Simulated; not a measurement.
**A computed series for Se: element substitutions**

Start from Se (space group P3_121, No. 152; a = 4.507 Å, c = 4.989 Å; made of chains).

Each row replaces one element on all its sites; cell and atoms are relaxed. The chains are lost in all three changes below: Br and Pt end simple cubic, W body-centred cubic.

Method: r2SCAN, scalar-relativistic without spin-orbit coupling, earlier PAW set.

Base values:

| Property | Result |
|---|---|
| Volume per atom | 29.25 Å³ |

**Question.** The aim is a volume per atom between 15.07 Å³ and 16.87 Å³. Which of these changes reaches it?
(A) Se → Br
(B) Se → W
(C) Se → Pt

**Answer.** B, Se → W. It gives 15.93 Å³; Se → Br gives 29.17 Å³; Se → Pt gives 17.65 Å³. Changes not listed may reach it too

Stability against distortions was not tested. Simple cubic Br and Pt are hypothetical phases: bromine's stable solid is molecular, and platinum's is face-centred cubic and denser than the phase here. The final runs are not spin-polarised. Br and Pt (to Pm-3m) and W (to Im-3m) left the parent's structure type on relaxing, so the volumes compare different structures. No dispersion term is included, though Se is made of chains, so its spacings can come out too wide.
